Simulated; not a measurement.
**Surface energy of the (110) face (lowest termination tried) of rutile ZnF2 at several levels of theory**

No measured value is used here.

| level (code) | value (J/m²) |
|---|---|
| PBE | 0.37 |
| PBEsol | 0.45 |
| r²SCAN | 0.57 |

Computed faces are unreconstructed. Each level is taken at its own relaxed cell. The program's density-functional and Hartree–Fock values are scalar-relativistic unless marked +SOC, with PAW data made under PBE.

The program is an electronic-structure code.
